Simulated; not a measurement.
1T (CdI2-type) MgCl2, treated with HSE06 (PAW).

Settings: plane-wave cutoff 500 eV, 12×12×4 k mesh (along the axes of the cell as run), gaussian smearing 0.02 eV, scalar-relativistic PAW data made under PBE.

Cell (relaxed at this level):

```cif
data_Cl2Mg
_chemical_formula_sum 'Mg1 Cl2'
_space_group_name_H-M_alt 'P 1'
_space_group_IT_number 1
_cell_length_a 3.64770
_cell_length_b 3.64770
_cell_length_c 6.72499
_cell_angle_alpha 90.000
_cell_angle_beta 90.000
_cell_angle_gamma 120.000
loop_
_space_group_symop_operation_xyz
  'x, y, z'
loop_
_atom_site_label
_atom_site_type_symbol
_atom_site_fract_x
_atom_site_fract_y
_atom_site_fract_z
_atom_site_occupancy
Mg1 Mg 0.00000 0.00000 0.00000 1
Cl1 Cl 0.33333 0.66667 0.20227 1
Cl2 Cl 0.66667 0.33333 0.79773 1
```

Task: Estimate the band gap that the calculation returns.

Result: 
- band gap: 7.16 eV (on the SCF k mesh)

Note: the cell comes from a level without a dispersion term, which matters for the spacing of layers, chains or molecules; the volume lies 14 % above that of the published cell; the cell has widely spaced layers and the level no dispersion term, so their spacing and the moduli can rest on weak binding.

The computed numbers hold no vibrational or temperature effects.

The result took around 60 core-minutes (rough).
